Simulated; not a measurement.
Phonon-limited resistivity of Ag₃Sn (P-6m2) against temperature in μΩ·cm, PBEsol, DFPT electron-phonon coupling, linearised Boltzmann equation, harmonic crystal at a fixed cell. x, y and z are the axes of this cell:
```
Ag3Sn
1.0
    3.04032     0.00000     0.00000
   -1.52016     2.63299     0.00000
    0.00000     0.00000     9.39328
Ag Sn
3 1
Direct
  0.00000   0.00000   0.50000
  0.66667   0.33333   0.26193
  0.66667   0.33333   0.73807
  0.00000   0.00000   0.00000
```

| T | ρ (x, y) | ρ (z) |
|---|---|---|
| 50 K | 0.67 | 0.99 |
| 77 K | 1.28 | 1.83 |
| 100 K | [?] | 2.5 |
| 150 K | [?] | 4.0 |
| 200 K | 3.9 | 5.5 |
| 250 K | 4.9 | 6.9 |
| 273 K | 5.4 | 7.5 |
| 300 K | 5.9 | 8.3 |
| 350 K | 7.0 | [?] |
| 400 K | 8.0 | 11.2 |

Q: Fill in the missing entries.

A: 
- 100 K, ρ (x, y): 1.78
- 150 K, ρ (x, y): 2.9
- 350 K, ρ (z): 9.7

A metal at this level (no band gap). Only scattering by harmonic phonons is included (no impurities, grain boundaries, electron-electron scattering or thermal expansion). Spin-orbit coupling is left out. The squared frequency of the phonon mode least converged on the k mesh is uncertain by 12 %. Halving the electron mesh (32x32x12) moves the resistivity by up to 14 %. Smearing 0.20 eV; phonons on a 5x5x2 q mesh, which this run doesn't test and which matters most at low temperature.

Computed structure, not matched to a measured one here, so possibly hypothetical: Ag3Sn (P-6m2).
